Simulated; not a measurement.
Output of an unnamed-code run (abridged):

```
WARN dft: RAYON_NUM_THREADS=1 ignored (pool sized by the plan → 1); use --threads N
Pseudopotentials: kind: paw
Pseudopotential: Fe, paw, valence charge 16
Pseudopotential: Ge, paw, valence charge 14
Crystal: 6 atoms, lattice volume = 84.605 Å³
Basis set: ecut = 420.4159175005146 eV, 1617 PW (Γ)
Bands: 58, of which v1, the nominal top of the filled ones, is band 44 counted from 1 (43 counted from 0)
Symmetry: 4 space group operations
Space group: I4 (ITA 79), of the structure as read, at distance tolerance 4.4e-5 Å
Magnetic group: BNS 79.25 (UNI 685), of the structure as read, at distance tolerance 4.4e-5 Å
k-points: 21 of 125 (time reversal used)
PAW frozen core: Fe, regenerated for the run's functional, and the local potential with it
PAW frozen core: Ge, regenerated for the run's functional, and the local potential with it
Initial density: superposition of atomic densities (chi_scale 0.1, normalization cell)
Starting moments: Σ|m| = 8 μB on 2 of 6 sites
Initial wavefunctions: pseudopotential atomic-orbital guess
Eigensolver: davidson
Functional: x = slater, c = lda
iter 1 solved again at ethr=2.33e-3 eV; its pass at ethr=3.10e-3 eV (dr2=2.05e0 eV) is discarded
SCF iter   1: F=—  HF=-25703.880746 eV  |F-HF|=—  |Δ(HF+E_count)|=         —  Δρ=1.52e-1 (↑1.52e-1 ↓1.14e-1)  dr2=2.06e0  dr2_m=1.33e1  M=2.851 μB ∫|m|=3.442 μB  β_m=0.30  ethr=2.33e-3  ⟨swp⟩=1.2  Hψ=10681  notcnv=0
Mixer restart at iter 1: flushing history
all-band conjugate gradients solve this SCF's bands
preconditioner: auto → Kerker (q_TF=auto, 2.746 Å⁻¹)
spin=Collinear: Kerker preconditioning applied to the charge; magnetization (m = ρ↑ − ρ↓) channel mixes plain (no charge-response kernel on spin).
SCF iter   2: F=—  HF=-25702.690587 eV  |F-HF|=—  |Δ(HF+E_count)|=    1.19e0  Δρ=9.89e-2 (↑9.30e-2 ↓9.89e-2)  dr2=1.70e0  dr2_m=6.96e0  M=2.694 μB ∫|m|=3.339 μB  β_m=0.65  ethr=2.33e-3  ⟨swp⟩=2.0  Hψ=3166  notcnv=0
SCF iter   3: F=—  HF=-25704.712483 eV  |F-HF|=—  |Δ(HF+E_count)|=    2.02e0  Δρ=5.88e-2 (↑5.88e-2 ↓1.67e-2)  dr2=1.43e0  dr2_m=7.90e-1  M=2.027 μB ∫|m|=2.550 μB  β_m=0.61  ethr=1.93e-3  ⟨swp⟩=3.3  Hψ=5523  notcnv=0  defer=157
SCF iter   4: F=—  HF=-25703.780537 eV  |F-HF|=—  |Δ(HF+E_count)|=   9.32e-1  Δρ=8.81e-3 (↑8.43e-3 ↓8.81e-3)  dr2=6.05e-1  dr2_m=3.03e-3  M=1.980 μB ∫|m|=2.446 μB  β_m=0.68  ethr=1.62e-3  ⟨swp⟩=2.7  Hψ=4980  notcnv=0  defer=273
SCF iter   5: F=—  HF=-25703.639788 eV  |F-HF|=—  |Δ(HF+E_count)|=   1.41e-1  Δρ=1.16e-2 (↑3.97e-3 ↓1.16e-2)  dr2=1.34e-1  dr2_m=1.46e-2  M=2.018 μB ∫|m|=2.461 μB  β_m=0.82  ethr=6.88e-4  ⟨swp⟩=2.0  Hψ=3196  notcnv=0  defer=273
SCF iter   6: F=—  HF=-25703.707805 eV  |F-HF|=—  |Δ(HF+E_count)|=   6.80e-2  Δρ=7.32e-3 (↑4.55e-3 ↓7.32e-3)  dr2=9.29e-2  dr2_m=1.74e-3  M=2.043 μB ∫|m|=2.514 μB  β_m=0.91  ethr=1.52e-4  ⟨swp⟩=3.0  Hψ=4620  notcnv=0  defer=266
SCF iter   7: F=—  HF=-25703.716161 eV  |F-HF|=—  |Δ(HF+E_count)|=   8.36e-3  Δρ=7.89e-4 (↑4.83e-4 ↓7.89e-4)  dr2=1.17e-3  dr2_m=1.37e-4  M=2.064 μB ∫|m|=2.566 μB  β_m=0.81  ethr=1.06e-4  ⟨swp⟩=2.2  Hψ=3460  notcnv=0  defer=266
SCF iter   8: F=—  HF=-25703.715536 eV  |F-HF|=—  |Δ(HF+E_count)|=   6.25e-4  Δρ=2.34e-4 (↑2.34e-4 ↓2.26e-4)  dr2=1.87e-4  dr2_m=3.75e-7  M=2.065 μB ∫|m|=2.567 μB  β_m=0.91  ethr=1.33e-6  ⟨swp⟩=2.0  Hψ=3819  notcnv=0  defer=266
SCF iter   9: F=—  HF=-25703.715503 eV  |F-HF|=—  |Δ(HF+E_count)|=   3.31e-5  Δρ=1.75e-4 (↑1.75e-4 ↓1.24e-4)  dr2=5.92e-5  dr2_m=5.71e-7  M=2.066 μB ∫|m|=2.570 μB  β_m=0.72  ethr=2.12e-7  ⟨swp⟩=2.8  Hψ=4022  notcnv=0  defer=266
SCF iter  10: F=—  HF=-25703.715495 eV  |F-HF|=—  |Δ(HF+E_count)|=   8.26e-6  Δρ=4.28e-5 (↑4.28e-5 ↓3.20e-5)  dr2=3.14e-6  dr2_m=1.45e-7  M=2.066 μB ∫|m|=2.570 μB  β_m=0.71  ethr=6.73e-8  ⟨swp⟩=2.0  Hψ=4202  notcnv=0  defer=266
SCF iter  11: F=—  HF=-25703.715495 eV  |F-HF|=—  |Δ(HF+E_count)|=   6.68e-7  Δρ=1.22e-5 (↑8.57e-6 ↓1.22e-5)  dr2=4.37e-7  dr2_m=1.66e-8  M=2.066 μB ∫|m|=2.570 μB  β_m=0.86  ethr=3.57e-9  ⟨swp⟩=2.0  Hψ=2844  notcnv=0  defer=266
SCF iter  12: F=—  HF=-25703.715495 eV  |F-HF|=—  |Δ(HF+E_count)|=   2.45e-7  Δρ=9.11e-6 (↑6.94e-6 ↓9.11e-6)  dr2=2.42e-7  dr2_m=1.87e-9  M=2.066 μB ∫|m|=2.570 μB  β_m=0.93  ethr=4.97e-10  ⟨swp⟩=2.0  Hψ=2925  notcnv=0  defer=266
SCF iter  13: F=—  HF=-25703.715496 eV  |F-HF|=—  |Δ(HF+E_count)|=   2.13e-8  Δρ=3.10e-6 (↑1.91e-6 ↓3.10e-6)  dr2=2.02e-8  dr2_m=3.07e-10  M=2.066 μB ∫|m|=2.570 μB  β_m=0.96  ethr=2.75e-10  ⟨swp⟩=2.0  Hψ=2894  notcnv=0  defer=266
SCF iter  14: F=-25703.715496 eV  HF=-25703.715496 eV  |F-HF|=2.14e-9  |Δ(HF+E_count)|=   1.99e-9  Δρ=8.19e-7 (↑4.88e-7 ↓8.19e-7)  dr2=2.18e-9  dr2_m=3.50e-11  M=2.066 μB ∫|m|=2.570 μB  ethr=2.29e-11  ⟨swp⟩=6.5  Hψ=9771  notcnv=0
SCF 1 converged in 14 iterations: F = -25703.715496 eV  dr2 = 2.18e-9
SCF converged after 14 iterations
Magnetization: 2.0663 μB (45.0331 up, 42.9669 down)
Absolute magnetization: 2.5712 μB (∫|ρ↑−ρ↓|, with the PAW one-centre terms)
Spin contamination: 0.0729 ħ² per cell (⟨S²⟩ above its minimum at these occupations)
Per-site moments (μB) at R_I (Å): [(1.1302357602914774, 0.9855245170221002), (1.1278454450815363, 0.9855245170221002), (-0.03319720255536287, 1.0379311131782738), (-0.03319720255536319, 1.037931113178274), (-0.033197202555363146, [...]
Free energy (F): -25703.715496 eV
Harris-Foulkes:  -25703.715496 eV  (|F-HF|=2.14e-9)
Internal energy: -25703.705858 eV  (E = F + TS)
E sigma→0 (E₀):  -25703.710677 eV
Entropy (-TS):   -0.009637 eV (-1.606 meV/atom)
Fermi energy:    15.063182 eV
--- Per-component energies (eV) ---
  E_band       = -775.174022
  E_kinetic    = 1162.395824
  E_local      = -12651.745106  (includes V_loc(G=0)·N_el)
  E_nonlocal   = 2125.941610
  E_hartree    = 5509.515365
  E_xc         = -540.774957
  E_vxc        = -571.146556  (∫ρ·V_xc dr)
  E_paw        = -10373.479423  (= ΣΔE_a)
  E_vpaw       = -1859.651010  (= ΣTr[D̂ρ^β])
  E_aug_tail   = 0.002841  (compensation charges beyond the density's cutoff)
  E_ewald      = -10943.998388
  E_core_change = 8.436376  (= ΣΔE_core)
  E_smearing   = -0.009637  (= −TS)
  E_closure    = 0.000000  (closes the sum)
  Σ components = -25703.715496   (vs F -25703.715496, Δ=0.00e0)
--- Forces (eV/Å), atoms counted from 1 ---
  atom   1  Fe     0.00000000    -0.00000000    -0.41709588
  atom   2  Fe    -0.00000000     0.00000000     0.26736505
  atom   3  Ge     0.17655629     0.29960738     0.03743322
  atom   4  Ge    -0.17655629    -0.29960738     0.03743322
  atom   5  Ge    -0.29960738     0.17655629     0.03743322
  atom   6  Ge     0.29960738    -0.17655629     0.03743322
  max |Σ_I F_I| component: 2.03e-6 eV/Å
--- Stress (GPa, compression-positive) ---
       -9.081577      -0.000000      -0.000000
        0.000000      -9.081577      -0.000000
       -0.000000      -0.000000      -6.281347
  P = ⅓ Tr σ = -8.1482 GPa (-81.482 kbar)
  The stress holds the Pulay correction. Without it, at fixed plane waves, as pw.x and ABINIT print it: P = -8.2273 GPa
--- Band table (eV; the first three rows and the last of 42) ---
  k-point 0 ↑: bands = ["-71.6836", "-71.6419", "-38.5124", "-38.1844", "-38.0509", "-38.0509", "-38.0147", "-38.0147", "-9.7869", "-9.7727", "-9.7642", "-9.7445", "-9.7354", "-9.7354", "-9.7280", "-9.7280", "-9.7019", "-9.6845", "-9.6739", [...]
  k-point 1 ↑: bands = ["-71.6836", "-71.6419", "-38.5124", "-38.1844", "-38.0512", "-38.0508", "-38.0147", "-38.0145", "-9.7961", "-9.7811", "-9.7786", "-9.7386", "-9.7319", "-9.7299", "-9.7286", "-9.7167", "-9.6952", "-9.6833", "-9.6816", [...]
  k-point 2 ↑: bands = ["-71.6836", "-71.6419", "-38.5125", "-38.1844", "-38.0516", "-38.0508", "-38.0147", "-38.0143", "-9.8088", "-9.7983", "-9.7798", "-9.7346", "-9.7317", "-9.7232", "-9.7217", "-9.7066", "-9.6983", "-9.6913", "-9.6901", [...]
  k-point 20 ↓: bands = ["-70.4214", "-70.3783", "-37.1298", "-36.9152", "-36.9152", "-36.8763", "-36.8763", "-36.7827", "-9.8175", "-9.8164", "-9.8143", "-9.7661", "-9.7251", "-9.7197", "-9.7150", "-9.7148", "-9.7026", "-9.6992", "-9.6960", [...]
```

The structure:

```xyz
6
Lattice="-2.9448 2.9448 2.4391 2.9448 -2.9448 2.4391 2.9448 2.9448 -2.4391" Properties=species:S:1:pos:R:3 pbc="T T T"
Fe     0.0000     0.0000     3.7087
Fe     0.0000     0.0000     1.2196
Ge     3.8570     0.9122     0.0000
Ge    -0.9122     2.0325     2.4391
Ge     2.0325     0.9122     2.4391
Ge     0.9122     2.0325     0.0000
```
Moments meant for the start (each program seeds them in its own way; μB, in the order of the atoms Fe Fe Ge Ge Ge Ge): 4.0 4.0 0.0 0.0 0.0 0.0.

Task: What input produced this log?

Result: Other spellings and defaults could give the same log, and not every line can be read from it. The input that was run (DFT, LDA (PW92), plane waves, default PAW files made with PBE):

Unnamed-code input:
```yaml
# FeGe2
crystal:
  lattice:
    - [-2.944757, 2.944757, 2.439148]
    - [2.944757, -2.944757, 2.439148]
    - [2.944757, 2.944757, -2.439148]
  atoms:
    - { symbol: Fe, position: [0.760249, 0.760249, 0.000000], spin: 4.0 }
    - { symbol: Fe, position: [0.250000, 0.250000, 0.000000], spin: 4.0 }
    - { symbol: Ge, position: [0.154890, 0.654890, 0.809780] }
    - { symbol: Ge, position: [0.845110, 0.345110, 0.190220] }
    - { symbol: Ge, position: [0.654890, 0.845110, 0.500000] }
    - { symbol: Ge, position: [0.345110, 0.154890, 0.500000] }
basis:
  ecutwfc: 30.9 Ry
kpoints:
  mp_grid:
    grid: [5, 5, 5]
hamiltonian:
  xc: lda
  pseudopotentials:
    kind: paw
magnetization:
  spin_polarized: true
scf:
  occupations:
    method: gaussian
    width: 0.0073 Ry
output:
  forces: true
  eigenvalues: true
  stress: true
```

The starting cell comes from a database of computed structures (which also holds hypothetical and non-ambient phases and stackings), without a prior relaxation at this level. Its lattice was rescaled by up to half a per cent. One atom was moved a little off its site on purpose. The magnetic order is the one reached from the typed start; others were not searched systematically. With a pressure of about -8 GPa the cell is away from its equilibrium volume at this level. The unnamed code's pressure includes its estimate of the finite-basis (Pulay) stress.

The unnamed code is a quantum-chemistry and plane-wave program.
